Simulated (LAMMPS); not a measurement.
LAMMPS 22 Jul 2025, classical MD, Tersoff (GaN.tersoff): GaN, 110592 atoms.

| Property | Value |
|---|---|
| task | MD, nve |
| potential | Tersoff, GaN.tersoff |
| copies of the repeat unit | 24×24×24 |
| shape (slab and sphere leave vacuum in the box) | bulk |
| temperature | 800 K |
| steps | 600 |
| timestep | 1 fs |
| neighbor skin | 2 Å |
| neigh_modify | every 1 delay 0 check yes |
| thermo | 10 |
| newton | on (default) |
| atom_modify sort (bins of 2 Å where set) | 1000 (default) |
| comm_style | brick (default) |
| box | 76.5 × 132.6 × 124.4 Å |
| start | generated wurtzite lattice, warmed in an untimed run |
| compared values | energy and forces of the first step, drift over the run |

Machine: one whole node, Arm Neoverse V2, 96 cores on 1 socket, no SMT, 1 L3 cache group.

Times are wall-clock medians of two to five runs, from launch to exit, with nothing else on the machine. Unless noted, each process is bound to its own block of adjacent cores. The build: PyPI wheel: MPICH, OPENMP and OPT packages; another build can shift the numbers. Scratch files lie in a memory file system. A preparatory run goes ahead and isn't timed.

Started as
```bash
# ahead of the timed run: OMP_NUM_THREADS=1 mpirun -np 48 lmp -in in.warm -log none -nocite
OMP_NUM_THREADS=1 mpirun -np 48 lmp -in in.lmp -log log.lammps -nocite
```
(48 ranks, steps = 600, timestep = 1 fs) it takes 3.6 s and 0 neighbour list builds.

Estimate the wall time with steps = 200, timestep = 3 fs.

About 1.3 s (3 runs within 1 %): 2.7× as fast. The largest move is in pair forces (Pair): 3.2 s to 1.1 s. The steps go from 600 to 200. Both runs cover 0.6 ps from the same start, but the total energy drifts more with the longer timestep: 0.70 meV/atom against 0.008 meV/atom.
